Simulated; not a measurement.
FeS2: point defects

The reference is a 12-atom supercell of FeS$_{2}$ (space group Pnnm, No. 58; a = 4.367 Å, b = 5.333 Å, c = 3.344 Å; non-magnetic) at its relaxed geometry.

One neutral defect a cell, atoms relaxed at fixed cell.

Method: PBEsol, without spin-orbit coupling.

```tsv
variant	largest displacement of a host atom from its site in the perfect cell	pressure
perfect supercell	–	0.0 GPa
Li interstitial (started 1.80 Å from the nearest host atom), symmetric start	0.14 Å	11.8 GPa
Fe on a S site (antisite)	0.07 Å	1.2 GPa
Fe interstitial (started 1.80 Å from the nearest host atom)	0.26 Å	16.8 GPa
S vacancy	0.24 Å	-2.3 GPa
Zn on a Fe site	0.13 Å	12.3 GPa
```

The magnetic state is the one reached from the starting moments; the real material's order can differ, and small cells can't hold many antiferromagnetic ones. In so small a cell the defect repeats every few ångströms: this is an ordered compound, not a dilute defect. The mesh was chosen for an insulator and is coarse for the gapless case. Defects with a symmetric start kept the site's symmetry and may sit on a saddle; the others started slightly shaken. Seeded moments were not kept for Li interstitial (started 1.80 Å from the nearest host atom), the base, Fe interstitial (started 1.80 Å from the nearest host atom) and S vacancy and more. Spin-polarised in the final run: Li interstitial (started 1.80 Å from the nearest host atom), Fe on a S site (antisite), Fe interstitial (started 1.80 Å from the nearest host atom), S vacancy and Zn on a Fe site; the other runs are not.
